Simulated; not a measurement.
Take InSb in the zinc blende structure (space group F-43m, No. 216; a = 6.557 Å) as the base.

One thing is altered: full substitution In → Al, then cell and atoms are relaxed.

Levels (PAW, earlier PAW set): r2SCAN (500 eV, scalar-relativistic without spin-orbit coupling); HSE06 (420 eV, without spin-orbit coupling); HSE06+SOC (420 eV, with spin-orbit coupling).

One geometry, relaxed with r2SCAN, under each level:

The valence-band top lists the three highest levels at Γ (Kramers pairs under SOC), from the VBM.

| level | band gap | lowest conduction level above the VBM at special points | valence-band top at Γ |
|---|---|---|---|
| r2SCAN | 1.51 eV | X 1.53 eV; L 1.69 eV; K 2.00 eV; Γ 2.03 eV | 0.00, 0.00, 0.00 eV |
| HSE06 | (withheld) | (withheld) | – |
| HSE06+SOC | 1.55 eV | X 1.57 eV; L 1.71 eV; K 2.05 eV; Γ 2.02 eV | 0.00, 0.00, -0.72 eV |

Problem. Give the withheld HSE06 results.

Solution. 
- HSE06, band gap: 1.78 eV
- HSE06, lowest conduction level above the VBM at special points: X 1.80 eV; L 1.93 eV; K 2.28 eV; Γ 2.24 eV

Single points use the geometry relaxed with r2SCAN. The hybrid gap comes from the SCF mesh plus the semilocal run's edge points and a few special points and is an upper bound. The spin-orbit shifts are approximate. Spin-orbit coupling, missing from the scalar runs, can matter with Sb. Stability against distortions was not tested. The runs without spin-orbit coupling are not spin-polarised. The zero or small gap of InSb can change with the level of theory.
